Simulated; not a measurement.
Start from Ag$_{3}$SI (space group R3, No. 146; a = 6.807 Å, c = 8.280 Å (hexagonal axes)).

Levels (PAW): PBEsol (420 eV, no spin-orbit coupling); HSE06 (420 eV, no spin-orbit coupling).

The geometry is relaxed with PBEsol.

```
Item              Result
---------------  -------
PBEsol band gap  0.54 eV
```

Task: How does going to HSE06 change the band gap?

Result: The band gap goes up by 0.998 eV (0.54 eV → 1.53 eV).

Single points use the geometry relaxed with PBEsol. The hybrid gap comes from the SCF mesh plus the semilocal run's edge points and a few special points and is an upper bound. Spin-orbit coupling, missing from the scalar runs, can matter with I. Whether these cells are dynamically stable was not tested.
